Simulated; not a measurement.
BaS, response to strain

Consider BaS in the rock salt structure (space group Fm-3m, No. 225; a = 6.331 Å). Axes: x, y, z lie along the cube axes.

Strains are applied to the cell and any free atomic positions relax; under biaxial strain the out-of-plane vector relaxes too.

The values are results of PBEsol (PAW; 420 eV plane waves; no spin-orbit coupling), not measurements.

Notes on the quantities. energy relative to the base: free energy F.

```csv
"biaxial strain, plane normal [111], relaxed out of plane (%)",energy relative to the base (meV/atom)
-2.5,9.3
-2.08,?
-1.67,4.1
-1.25,2.3
-0.83,1.0
-0.42,0.3
0,0.0
```

Task: Fit ΔE = Aε² + Bε³ (ε in %) to the rows shown and predict the withheld row.

Result: Least squares on the printed values gives A = 1.45 and B = -0.017 meV/atom (largest residual 0.0 meV/atom); this predicts 6.4 meV/atom, and the run gives 6.4 meV/atom, in agreement.

No phonon test of stability was made.
